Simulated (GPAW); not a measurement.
A user runs GPAW on a (101) slab of Ni3Si (cut from a parent of space group no. 221; 12 atoms in the cell) and asks whether the run is sound. The aim is a self-consistent single point with DFT PBE, plane waves, GPAW PAW datasets PBE (gpaw-data 1.0.1).

Cell that was meant: a = 3.5451 Å, b = 5.0135 Å, c = 16.2049 Å, α = 90.00°, β = 90.00°, γ = 90.00°.

Part of the input:

```python

calc = GPAW(mode=PW(800),
            xc='PBE',
            occupations={'name': 'marzari-vanderbilt', 'width': 0.136},
            nbands=-18,
            convergence={'forces': 0.001},
            symmetry={'symmorphic': False, 'tolerance': 0.0005},
```

Log, with long lists cut:

```
Input parameters:
  convergence: {forces: 0.001}
  maxiter: 120
  mode: {ecut: 800.0,
         name: pw}
  nbands: -18
   [... lines left out ...]
  11 Ni     1.772550    4.386838    9.963907    ( 0.0000,  0.0000,  0.0000)

Unit cell:
           periodic     x           y           z      points  spacing
  1. axis:    yes    3.545100    0.000000    0.000000    24     0.1477
  2. axis:    yes    0.000000    5.013529    0.000000    36     0.1393
  3. axis:    no     0.000000    0.000000   16.204900   108     0.1500

  Lengths:   3.545100   5.013529  16.204900
  Angles:   90.000000  90.000000  90.000000

Effective grid spacing dv^(1/3) = 0.1456
     iter     time        total  log10-change:
                         energy   eigst   dens  force
iter:   1 --:--:--   -83.281256
iter:   2 --:--:--   -80.144441   -0.09  -1.33
iter:   3 --:--:--  -102.533216   -0.49  -1.49
iter:   4 --:--:--   -78.070930   -0.86  -1.26
iter:   5 --:--:--   -78.086056   -1.49  -1.58
   [... 10 lines left out ...]
iter:  16 --:--:--   -77.370460   -3.08  -2.30
iter:  17 --:--:--   -77.227376   -4.31  -1.90
iter:  18 --:--:--   -77.033632   -3.22  -2.02
iter:  19 --:--:--   -77.022396   -3.71  -2.53
iter:  20 --:--:--   -77.054884c  -3.92  -2.61
   [... lines left out ...]
iter:  43 --:--:--   -77.014504c  -7.00  -3.87
iter:  44 --:--:--   -77.014422c  -7.14  -3.75
iter:  45 --:--:--   -77.014414c  -7.31  -4.20c
iter:  46 --:--:--   -77.014414c  -7.98c -4.50c
iter:  47 --:--:--   -77.014411c  -7.49c -4.47c -2.08
iter:  48 --:--:--   -77.014411c  -8.20c -4.79c -2.46
iter:  49 --:--:--   -77.014411c  -8.34c -4.88c -2.53
iter:  50 --:--:--   -77.014411c  -8.79c -5.12c -2.63
iter:  51 --:--:--   -77.014411c  -8.74c -5.15c -2.84
iter:  52 --:--:--   -77.014411c  -9.27c -4.99c -2.99
iter:  53 --:--:--   -77.014411c  -9.96c -5.02c -3.29c
Converged after 53 iterations.

Dipole moment: (-0.000000, -1.051105, 0.073072) |e|*Ang

Energy contributions relative to reference atoms: (reference = -395971.018776)

Kinetic:        +57.288366
Potential:      -33.584663
External:        +0.000000
XC:            -101.581112
Entropy (-ST):   +0.041282
Local:           +0.821716
SIC:             +0.000000
--------------------------
Free energy:    -77.014411
Extrapolated:   -77.014411

Dipole-layer corrected work functions: 5.728902, 4.984960 eV

 Band  Eigenvalues  Occupancy
   [... 93 lines left out ...]

Fermi level: 1.69615

Gap: 0.076 eV
Transition (v -> c):
  (s=0, k=0, n=77, [0.00, 0.00, 0.00]) -> (s=0, k=0, n=78, [0.00, 0.00, 0.00])
No difference between direct/indirect transitions
Energy (eV): -77.014411

   [... lines left out ...]
  2 Si    0.00000    0.00000   -1.19616
  3 Ni    0.00000    1.21977    0.16891
  4 Ni    0.00000    0.00000   -0.73468
  5 Ni    0.00000   -1.21977    0.16891
  6 Ni    0.00000   -0.16017   -0.13405
  7 Ni    0.00000    0.00000   -0.48609
  8 Ni    0.00000    0.16017   -0.13405
  9 Ni    0.00000   -0.07374    1.39073
 10 Ni    0.00000    0.00000   -0.62619
 11 Ni    0.00000    0.07374    1.39073
```

Task: Is this run sound? If not, what is wrong?

Result: The run is not sound. The fault is a single k-point for a small metallic cell. One k-point cannot sample the Fermi surface of a small cell. To fix it, use a converged k-point mesh. The run converged in 53 iterations without an error; against the sound input the free energy rises by 394 meV/atom and the largest force goes from 1.186 to 1.393 eV/Å.

An input that runs soundly differs in these lines (not the only fix; some lines may just follow from the change or write a value another way):
```diff
+            kpts={'size': (5, 4, 1), 'gamma': True},
```

With that input, the run converged in 41 iterations: free energy E − TS (from the program's reference atoms) -81.7397 eV; Fermi level (on the code's own zero) 1.95 eV; largest force (vector length) 1.186 eV/Å (DFT PBE, plane waves, GPAW PAW datasets PBE (gpaw-data 1.0.1)).

On the sound input: the starting cell has typed, rounded lattice constants, without a prior relaxation at this level. The slab is cut from that crystal, and its faces are unrelaxed. Its lattice was rescaled in the plane by a random factor within 2.5 % of one. Spin polarisation is off. Forces in this geometry exceed 1 eV/Å. Without a gap this mesh is coarse (it stands for a supercell whose shortest in-plane vector is 18 Å). The gap of 0.076 eV in the log above is only a spacing of levels at the single k-point; with the mesh the program reports no gap.
